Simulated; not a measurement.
## Response to strain in SnO2

Base system: SnO2 in the rutile structure (space group P4_2/mnm, No. 136).

```xyz
6
Lattice="4.8276 0.0000 0.0000 0.0000 4.8276 0.0000 0.0000 0.0000 3.2379" Properties=species:S:1:pos:R:3 pbc="T T T"
Sn     0.0000     0.0000     0.0000
Sn     2.4138     2.4138     1.6190
O      1.4801     1.4801     0.0000
O      3.8939     0.9337     1.6190
O      0.9337     3.8939     1.6190
O      3.3474     3.3474     0.0000
```

Cartesian axes are those of the cell as printed.

Strains are applied to the cell and any free atomic positions relax; under biaxial strain the out-of-plane vector relaxes too.

Method: PBE, PAW, 420 eV (no spin-orbit coupling), earlier PAW set.

Base values:

The band gap is 0.68 eV.

Q: The aim is a band gap between 0.80 eV and 0.88 eV. Which of these changes reaches it?
(A) biaxial strain −2.02 %, plane normal [001], relaxed out of plane
(B) uniaxial strain ε_yy = +3.37 %
(C) biaxial strain +1.36 %, plane normal [001], relaxed out of plane
(D) biaxial strain −2.95 %, plane normal [001], relaxed out of plane

A: A, biaxial strain −2.02 %, plane normal [001], relaxed out of plane. It gives 0.85 eV; biaxial strain +1.36 %, plane normal [001], relaxed out of plane gives 0.59 eV; uniaxial strain ε_yy = +3.37 % gives 0.45 eV; biaxial strain −2.95 %, plane normal [001], relaxed out of plane gives 0.94 eV. Changes not listed may reach it too

Stability against distortions was not tested.
